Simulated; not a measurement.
# O on the 1x1 (111) surface of fcc Ni, ferromagnetic, one in a 2x1 cell, started at the site 'hollow Ni-Ni-Ni over Ni at depth 4.0 Å'

Calculation: PBE (plane waves to 420 eV, PAW).

Model: 9-atom slab, 6.0 Å thick at the start under the adsorbate (thin: gaps and levels are the slab's own), 7x14x1 mesh, Fermi-Dirac 0.1 eV, dipole correction, 4 atoms held, the rest relaxed; symmetry of the start imposed; spin-polarised, no spin-orbit, no U, no dispersion correction. At the end it is bonded to 3 Ni. In PBE it is, or lies within 0.03 eV of, the lowest of the starts that converged.

```yaml
adsorption energy against ½ O2(g): -1.86 eV
work_function_of_the_top_face: 6.24 eV
change_of_the_work_function: 1.16 eV
change_of_the_step_from_the_bottom_to_the_top_vacuum_level_against_the_clean_slab: 1.18 eV
energy_released_by_relaxation: 0.41 eV
height of the binding atom over the mean of the host atoms within 0.3 Å of the top one: 1.074 Å
magnetic_moment_of_the_cell: 4.38 μB
nearest_host_atoms_of_the_binding_atom: Ni at 1.80 Å, Ni at 1.81 Å, Ni at 1.81 Å
largest_move_of_a_host_atom: 0.16 Å
cost: very roughly 15 core-minutes
```

A negative adsorption energy means that the adsorbate is more stable on the surface than in its reference.
